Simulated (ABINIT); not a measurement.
**Input and output of a self-consistent single point for HfNi3 (P6_3/mmc, 8 atoms in the cell) (ABINIT)**

Level of theory: PBEsol, norm-conserving pseudopotentials (PseudoDojo nc-sr-04 PBEsol standard) (plane waves; ABINIT).

Input as run:

```
# HfNi3, PseudoDojo nc-sr-04 PBEsol standard
pp_dirpath "./"
pseudos "Hf.upf, Ni.upf"
acell 5.2832024934 5.2832024934 4.3044700000 Angstrom
rprim
         1.0000000000   -0.0000000217    0.0000000000
        -0.4999999812    0.8660254146    0.0000000000
         0.0000000000    0.0000000000    1.0000000000
natom 8
ntypat 2
znucl 72 28
typat 1 1 2 2 2 2 2 2
xcart
         0.0000000661    3.0502583818    3.2283525000
         2.6416012798    1.5251291336    1.0761175000
         0.0000000312    1.4382730835    1.0761175000
         2.6416013147    3.1371144319    3.2283525000
         4.0376214812    0.7191364542    3.2283525000
        -1.3960201353    3.8562510612    1.0761175000
         1.3960203024    3.8562510007    1.0761175000
         1.2455810434    0.7191365147    3.2283525000
      Angstrom
ecut 98 Ry
occopt 3
tsmear 0.1 eV
nband 82
kptopt 1
ngkpt 5 5 6
nshiftk 1
shiftk 0 0 0
nstep 60
toldfe 1.0e-09
prtwf 0
prtden 0
prtvol 1
enunit 1
```

Output (repeated stretches shortened):

```
 Symmetries : space group P6_3/m m c (#194); Bravais hP (primitive hexag.)

 -outvars: echo values of preprocessed input variables --------
            acell      9.9838058171E+00  9.9838058171E+00  8.1342694472E+00 Bohr
             ecut      4.90000000E+01 Hartree
           enunit           1
              ixc     -116133
         kptrlatt        5    0    0      0    5    0      0    0    6
          kptrlen      4.88056167E+01
            natom           8
            nband          82
            ngfft          64      64      54
             nkpt          20
            nstep          60
             nsym          24
           ntypat           2
           occopt           3
            rprim      1.0000000000E+00 -2.1700000000E-08  0.0000000000E+00
                      -4.9999998120E-01  8.6602541460E-01  0.0000000000E+00
                       0.0000000000E+00  0.0000000000E+00  1.0000000000E+00
          spgroup         194
           toldfe      1.00000000E-09 Hartree
           tsmear      3.67493254E-03 Hartree
            typat      1  1  2  2  2  2  2  2
             xred      3.3333333334E-01  6.6666666670E-01  7.5000000000E-01
                       6.6666666667E-01  3.3333333336E-01  2.5000000000E-01
                       1.5717500000E-01  3.1435000002E-01  2.5000000000E-01
                       8.4282500001E-01  6.8565000004E-01  7.5000000000E-01
                       8.4282500001E-01  1.5717500003E-01  7.5000000000E-01
                       1.5717500000E-01  8.4282500004E-01  2.5000000000E-01
                       6.8565000001E-01  8.4282500004E-01  2.5000000000E-01
                       3.1434999999E-01  1.5717500003E-01  7.5000000000E-01
            znucl       72.00000   28.00000

== DATASET  1 ==================================================================

 Real(R)+Recip(G) space primitive vectors, cartesian coordinates (Bohr,Bohr^-1):
 R(1)=  9.9838058 -0.0000002  0.0000000  G(1)=  0.1001622  0.0578287  0.0000000
 R(2)= -4.9919027  8.6462296  0.0000000  G(2)=  0.0000000  0.1156574  0.0000000
 R(3)=  0.0000000  0.0000000  8.1342694  G(3)=  0.0000000  0.0000000  0.1229367
 Unit cell volume ucvol=  7.0216865E+02 bohr^3
 Angles (23,13,12)=  9.00000000E+01  9.00000000E+01  1.20000000E+02 degrees

 getcut: wavevector=  0.0000  0.0000  0.0000  ngfft=  64  64  54
         ecut(hartree)=     49.000   => boxcut(ratio)=   2.03433

12 -116133 3 -1 1656                          pspcod,pspxc,lmax,lloc,mmax
     nproj     2     2     2     2

12 -116133 2 -1 1356                          pspcod,pspxc,lmax,lloc,mmax
     nproj     2     2     2     0

   2.13064367E+04                                ecore*ucvol(ha*bohr**3)

_setup2: Arith. and geom. avg. npw (full set) are   11502.180   11502.174

--- !BeginCycle
solver: {iscf: 7, nstep: 60, nline: 4, wfoptalg: 0, }
tolerances: {toldfe: 1.00E-09, }
...

     iter   Etot(hartree)      deltaE(h)  residm     vres2
 ETOT  1  -1114.7768270757    -1.115E+03 4.873E-01 5.290E+03
 ETOT  2  -1109.8157423974     4.961E+00 9.381E-02 5.779E+04
 ETOT  3  -1116.7327409250    -6.917E+00 3.215E-02 1.543E+04
 ETOT  4  -1116.9584811876    -2.257E-01 9.886E-03 1.372E+04
 ETOT  5  -1116.8045956686     1.539E-01 4.417E-03 1.500E+04
 ETOT  6  -1118.8171364941    -2.013E+00 1.587E-02 2.925E+01
   [... 5 lines left out ...]
 ETOT 12  -1118.8220287870    -1.519E-05 1.715E-03 9.910E-03
 ETOT 13  -1118.8220299376    -1.151E-06 5.514E-04 3.901E-04
 ETOT 14  -1118.8220299874    -4.976E-08 1.720E-03 5.585E-07
 ETOT 15  -1118.8220299875    -1.012E-10 4.582E-04 1.984E-09
 ETOT 16  -1118.8220299874     4.320E-11 1.084E-03 7.917E-11

 At SCF step   16, etot is converged :
  for the second time, diff in etot=  4.320E-11 < toldfe=  1.000E-09

 Cartesian components of stress tensor (hartree/bohr^3)
  sigma(1 1)=  2.71123678E-04  sigma(3 2)=  0.00000000E+00
  sigma(2 2)=  2.71123681E-04  sigma(3 1)=  0.00000000E+00
  sigma(3 3)=  2.79209652E-04  sigma(2 1)= -3.63980653E-13

 ----iterations are completed or convergence reached----

 reduced coordinates (array xred) for    8 atoms
       0.333333333337      0.666666666698      0.750000000000
       0.666666666670      0.333333333364      0.250000000000
       0.157174999998      0.314350000020      0.250000000000
       0.842825000009      0.685650000042      0.750000000000
       0.842825000009      0.157175000026      0.750000000000
       0.157174999998      0.842825000036      0.250000000000
       0.685650000015      0.842825000036      0.250000000000
       0.314349999993      0.157175000026      0.750000000000
 cartesian forces (eV/Angstrom) at end:
    1     -0.00000000000000    -0.00000000000000    -0.00000000000000
    2      0.00000000000000     0.00000000000000    -0.00000000000000
    3     -0.00000000221397    -0.10202606985035     0.00000000000000
    4      0.00000000221397     0.10202606985035    -0.00000000000000
    5      0.08835716722820    -0.05101303684327    -0.00000000000000
    6     -0.08835716722820     0.05101303684327    -0.00000000000000
    7      0.08835716944216     0.05101303300709     0.00000000000000
    8     -0.08835716944216    -0.05101303300709    -0.00000000000000
 frms,max,avg= 5.1013035E-02 1.0202607E-01   0.000E+00  0.000E+00  0.000E+00 e/A
 length scales=  9.983805817105  9.983805817105  8.134269447222 bohr
              =  5.283202493400  5.283202493400  4.304470000000 angstroms
 Fermi (or HOMO) energy (eV) =  11.50649   Average Vxc (eV)= -13.56781
 Eigenvalues (   eV  ) for nkpt=  20  k points:
 kpt#   1, nband= 82, wtk=  0.00667, kpt=  0.0000  0.0000  0.0000 (reduced coord)
 -91.35380  -91.34047  -91.34037  -91.34037  -91.33378  -91.33378  -51.94718  -51.94718
 -51.93472  -51.93472  -51.91554  -51.89945  -51.89305  -51.88434  -51.87910  -51.85703
 -51.85703  -51.80741  -51.80741  -51.80094  -51.80094  -51.79590  -51.79590  -51.79186
   [... 8 lines left out ...]
 prteigrs : prtvol=0 or 1, do not print more k-points.

--- !EnergyTerms
comment             : Components of total free energy in Hartree
kinetic             :  5.01936022949780E+02
hartree             :  3.32342332680704E+02
xc                  : -1.55718280225760E+02
Ewald energy        : -7.10246688335033E+02
psp_core            :  3.03437595369559E+01
local_psp           : -9.63627759096689E+02
non_local_psp       : -1.53848375319551E+02
internal            : -1.11881898780959E+03
'-kT*entropy'       : -3.04217785604247E-03
total_energy        : -1.11882202998745E+03
total_energy_eV     : -3.04446957290129E+04
band_energy         : -1.01607896003154E+02
...

-Cartesian components of stress tensor (GPa)         [Pressure= -8.0560E+00 GPa]
- sigma(1 1)=  7.97673265E+00  sigma(3 2)=  0.00000000E+00
- sigma(2 2)=  7.97673275E+00  sigma(3 1)=  0.00000000E+00
- sigma(3 3)=  8.21463018E+00  sigma(2 1)= -1.07086787E-08

 Calculation completed.
```

The run converged in 16 iterations.

The starting cell comes from a database of computed structures (which also holds hypothetical and non-ambient phases and stackings), without a prior relaxation at this level. Its lattice was rescaled by a random factor within 2.5 % of one. Spin polarisation is off. With a pressure of about -8 GPa the cell is away from its equilibrium volume at this level.

Cost on one core of a shared machine: roughly 20 min.
